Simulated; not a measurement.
A 33-atom cell of H interstitial in fcc Pt, charge 0, off equilibrium (a step of a relaxation). Calculation: PBE, PAW (plane waves to 420 eV). 6×6×6 shifted k-points, no spin polarisation. The relaxation began from host sites. No random moves were made, so the site's symmetry is held. Other starts of this defect can end lower.

```
33
Lattice="7.940 0.000 0.000 0.000 7.940 0.000 0.000 0.000 7.940" Properties=species:S:1:pos:R:3 pbc="T T T"
Pt     0.000     0.000     0.000
Pt     0.000     1.985     1.985
Pt     1.985     0.000     1.985
Pt     1.985     1.985     0.000
Pt     0.000     0.000     3.970
Pt     0.000     1.985     5.955
Pt     1.985     0.000     5.955
Pt     1.985     1.985     3.970
Pt     0.000     3.970     0.000
Pt     0.000     5.955     1.985
Pt     1.985     3.970     1.985
Pt     1.985     5.955     0.000
Pt     0.000     3.970     3.970
Pt     0.000     5.955     5.955
Pt     1.985     3.970     5.955
Pt     1.985     5.955     3.970
Pt     3.970     0.000     0.000
Pt     3.970     1.985     1.985
Pt     5.955     0.000     1.985
Pt     5.955     1.985     0.000
Pt     3.970     0.000     3.970
Pt     3.970     1.985     5.955
Pt     5.955     0.000     5.955
Pt     5.955     1.985     3.970
Pt     3.970     3.970     0.000
Pt     3.970     5.955     1.985
Pt     5.955     3.970     1.985
Pt     5.955     5.955     0.000
Pt     3.970     3.970     3.970
Pt     3.970     5.955     5.955
Pt     5.955     3.970     5.955
Pt     5.955     5.955     3.970
H      0.000     0.000     1.985
```

Problem. Which atoms (counted from 1) feel the largest forces, and how much energy is released by the end of this relaxation?

Solution. 
```csv
atom,Fx,Fy,Fz,size (eV/Å)
Pt1,0.00,0.00,-0.72,0.72
Pt2,0.00,0.72,0.00,0.72
Pt3,0.72,0.00,0.00,0.72
Pt5,0.00,0.00,0.72,0.72
Pt10,0.00,-0.72,0.00,0.72
Pt19,-0.72,0.00,0.00,0.72
```
Relaxation lowers the energy by 0.085 eV.
